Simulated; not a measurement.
One structure in several materials: (110) film, 9 layers, bare

Calculation: PBE (plane waves to 420 eV, PAW).

Model cells with vacuum, each cut from its own PBE crystal and relaxed in the symmetry of the start; in-plane lattice held, smallest surface cell. Spin was allowed only where a name says so.

Scalar-relativistic, no spin-orbit coupling.

```tsv
material	gap (eV)
GaN (zinc blende, the less common polytype)	1.42
BP (zinc blende)	0.37
ZnS (zinc blende)	2.21
InP (zinc blende)	0.84
AlN (zinc blende, the less common polytype)	[?]
BN (zinc blende)	2.48
BAs (zinc blende)	0.30
SiC (zinc blende, 3C)	0.24
GaP (zinc blende)	[?]
```

### Question
Some entries are withheld; supply them.

### Answer

- AlN (zinc blende, the less common polytype), gap (eV): 2.65
- GaP (zinc blende), gap (eV): 1.15
